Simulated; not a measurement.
**Exchange in MnSi (P2_13, 8 atoms a cell, 11.3 Å³ an atom, -2 GPa at this level)**

Computed with PBEsol (plane waves, PAW).

Cell vectors (Å): (4.484, 0.000, 0.000); (0.000, 4.484, 0.000); (0.000, 0.000, 4.484).

Couplings at constrained moments on a 10×10×10 mesh. Fermi-Dirac width 0.1 eV. Tables hold the largest couplings alone. The code flags the spin-wave stiffness as unsettled on this mesh, so distant couplings and the temperatures carry a mesh error.

Convention: E = −Σ J_ij e_i·e_j over ordered pairs i ≠ j of unit vectors, so each pair counts twice and J > 0 favours parallel moments.

Imposed reference state: ferromagnetic, moments Mn1 0.86, Mn2 0.86, Mn3 0.86, Mn4 0.86 μB.

```tsv
site	partner	distance (Å)	neighbours	J (meV)
Mn1	Mn2	2.75	2	6.51
Mn1	Mn3	2.75	2	6.51
Mn1	Mn4	2.75	2	6.51
Mn2	Mn3	2.75	2	6.51
Mn2	Mn4	2.75	2	6.51
Mn3	Mn4	2.75	2	6.51
Mn1	Mn2	5.26	2	-0.65
Mn1	Mn3	5.26	2	-0.65
Mn1	Mn4	5.26	2	-0.65
Mn2	Mn3	5.26	2	-0.65
Mn2	Mn4	5.26	2	-0.65
Mn3	Mn4	5.26	2	-0.65
```

What follows for the magnetic order?

Without spin–orbit coupling, the imposed order is stable against small rotations, though it was not shown to be the lowest. Real MnSi forms a long-period helix, driven by the Dzyaloshinskii–Moriya interaction, which these isotropic couplings leave out. The couplings computed here give 95 K (Tyablikov) and 250 K (mean field) for classical moments, both far above the measured ordering temperature.
